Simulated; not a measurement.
**Several settings converged on SrNiGe2 (Cm, 8 atoms in the cell)**

```
SrNiGe2
1.0
    2.21221    -8.62467     0.00000
    2.21221     8.62467     0.00000
    0.00000     0.00000     4.19818
Sr Ni Ge
2 2 4
Cartesian
  2.21221  -6.76916   3.19863
  2.21221   6.76916   1.04954
  2.21221  -3.14438   3.14863
  2.21221   3.14438   1.04954
  2.21221  -0.74966   3.14863
  2.21221   0.74966   1.04954
  2.21221   4.29785   3.14863
  2.21221  -4.29785   1.04954
```

Base method: LDA (PW92), default PAW files made with PBE (plane waves).

Base settings: basis.ecutwfc = 30.9 Ry; kpoints.mp_grid.grid = 4 4 4; hamiltonian.xc = lda; hamiltonian.pseudopotentials = {kind: paw} (the program's default PAW files); scf.occupations.method = gaussian; scf.occupations.width = 0.0073 Ry.

The count of work is k-points × plane waves × bands × iterations; it is no time. Core times come from one kind of shared machine, to one figure; runs under 30 s give none.

**The k-point mesh**

The second cell is the first with its lattice scaled by 0.98.

Only quantities that move along the ladder and can be compared are tabulated.

| kpoints.mp_grid.grid | free energy less the last step's (meV/atom) | energy of the compressed cell less the first (meV/atom) | pressure (GPa) | largest difference of a force vector from the last step's (eV/Å) | count of work / last | core time / last (rough) |
|---|---|---|---|---|---|---|
| 2 2 2 | 21.08 | -22.02 | -5.18 | 0.317 | 0.044 | – |
| 3 3 3 | 28.43 | -20.75 | -4.93 | 0.084 | 0.067 | – |
| 4 4 4 | 10.19 | -22.69 | -5.26 | 0.119 | 0.16 | – |
| 6 6 6 | 0.84 | -24.08 | -5.39 | 0.078 | 0.45 | 0.4 |
| 7 7 8 | -0.02 | -24.37 | -5.42 | 0.024 | 0.77 | 0.8 |
| 8 8 8 | 0.00 | -24.44 | -5.43 | 0.000 | 1.0 | 1 |

Coarsest kpoints.mp_grid.grid that holds the energy of the compressed cell less the first within 0.5 meV/atom of the last step, with all finer ones: 6 6 6, at about 0.4 of the last step's time; the step before is off by 1.8 meV/atom.

Coarsest kpoints.mp_grid.grid that holds the free energy within 0.5 meV/atom of the last step, with all finer ones: 7 7 8; the step before is off by 0.84 meV/atom.

Coarsest kpoints.mp_grid.grid that holds the pressure within 0.1 GPa of the last step, with all finer ones: 6 6 6, at about 0.4 of the last step's time; the step before is off by 0.17 GPa.

**The k-point mesh at a smearing width of 0.02 eV**

In this ladder: scf.occupations.width = 0.0015 Ry.

Only quantities that move along the ladder and can be compared are tabulated.

| kpoints.mp_grid.grid | free energy less the last step's (meV/atom) | pressure (GPa) | largest difference of a force vector from the last step's (eV/Å) | count of work / last | core time / last (rough) |
|---|---|---|---|---|---|
| 3 3 3 | 28.33 | -4.88 | 0.103 | 0.037 | – |
| 4 4 4 | 8.86 | -5.25 | 0.118 | 0.069 | – |
| 6 6 6 | -0.60 | -5.39 | 0.063 | 0.22 | 0.2 |
| 9 9 9 | -0.50 | -5.42 | 0.016 | 0.67 | 0.7 |
| 10 10 11 | 0.00 | -5.43 | 0.000 | 1.0 | 1 |

Coarsest kpoints.mp_grid.grid that holds the forces within 0.02 eV/Å: not settled: the last two steps still differ by 0.016 eV/Å, over half the tolerance, so the ladder does not show it.

Coarsest kpoints.mp_grid.grid that holds the free energy within 2 meV/atom of the last step, with all finer ones: 6 6 6, at 0.22 of the last step's count of work and about 0.2 of the last step's time; the step before is off by 8.9 meV/atom.

Coarsest kpoints.mp_grid.grid that holds the pressure within 0.1 GPa of the last step, with all finer ones: 6 6 6, at 0.22 of the last step's count of work and about 0.2 of the last step's time; the step before is off by 0.18 GPa.

**The k-point mesh at a smearing width of 0.3 eV**

In this ladder: scf.occupations.width = 0.022 Ry.

Only quantities that move along the ladder and can be compared are tabulated.

| kpoints.mp_grid.grid | free energy less the last step's (meV/atom) | pressure (GPa) | largest difference of a force vector from the last step's (eV/Å) | count of work / last |
|---|---|---|---|---|
| 3 3 3 | 21.17 | -4.99 | 0.051 | 0.049 |
| 4 4 4 | 9.04 | -5.19 | 0.056 | 0.12 |
| 6 6 6 | -0.64 | -5.31 | 0.054 | 0.33 |
| 9 9 9 | 0.00 | -5.35 | 0.000 | 1.0 |

Coarsest kpoints.mp_grid.grid that holds the free energy within 5 meV/atom of the last step, with all finer ones: 6 6 6, at 0.33 of the last step's count of work; the step before is off by 9.0 meV/atom.

Coarsest kpoints.mp_grid.grid that holds the forces within 0.02 eV/Å: not settled: the last two steps still differ by 0.054 eV/Å, over half the tolerance, so the ladder does not show it.

Coarsest kpoints.mp_grid.grid that holds the pressure within 0.2 GPa of the last step, with all finer ones: 4 4 4, at 0.12 of the last step's count of work; the step before is off by 0.36 GPa.

On the base run: the starting cell comes from a database of computed structures (which also holds hypothetical and non-ambient phases and stackings), without a prior relaxation at this level. Its lattice was rescaled by up to half a per cent. One atom was moved a little off its site on purpose. Spin polarisation is off. In the base run, with a pressure of about -5 GPa the cell is away from its equilibrium volume at this level. The program's pressure includes its estimate of the finite-basis (Pulay) stress. Without a gap this mesh is coarse (it stands for a supercell whose shortest vector is 17 Å).

Keys are those of the program.
